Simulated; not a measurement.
Carrier properties of GaN under load (space group F-43m)

Data:

```xyz
2
Lattice="0.0000 2.2847 2.2847 2.2847 0.0000 2.2847 2.2847 2.2847 0.0000" Properties=species:S:1:pos:R:3 pbc="T T T"
Ga     0.0000     0.0000     0.0000
N      1.1423     1.1423     1.1423
```

Method: r2SCAN with spin-orbit coupling, rigid bands (plane waves, PAW). Condition of this run: hydrostatic pressure of -8 GPa (compression positive) (the target of the relaxation). How the cell was made: cell and atoms relaxed with PBEsol, then loaded as said.

```yaml
band_gap: 1.85 eV
electron conductivity mass (300 K, dilute): 0.162 mₑ
hole conductivity mass (300 K, dilute): 0.99 mₑ
effective density of states N_c (300 K): 1.6e18 cm⁻³
effective density of states N_v (300 K): 1.2e20 cm⁻³
density_of_states_mass_electrons: 0.161 mₑ
density_of_states_mass_holes: 2.8 mₑ
Seebeck coefficient, n-type 1e19 cm⁻³, 300 K: -96 μV/K
best n-type power factor at 300 K for τ = 10 fs (best axis; densities from 1e16 to 1e21 cm⁻³ tried, whether or not they can be reached): 1.51 μW/(cm·K²) at 3e18 cm⁻³
Seebeck coefficient, p-type 1e19 cm⁻³, 300 K: 437 μV/K
best p-type power factor at 300 K for τ = 10 fs (best axis; densities from 1e16 to 1e21 cm⁻³ tried, whether or not they can be reached): 22 μW/(cm·K²) at 3e20 cm⁻³
```

Rigid bands; masses and Seebeck coefficients take one relaxation time τ for all states and one kind of carrier; polarons and phonon drag are left out. Geometry: cell and atoms relaxed with PBEsol.

GaN under load (space group F-43m) is not the form stable at room temperature and pressure; it is a metastable, high-pressure, high- or low-temperature or hypothetical form.
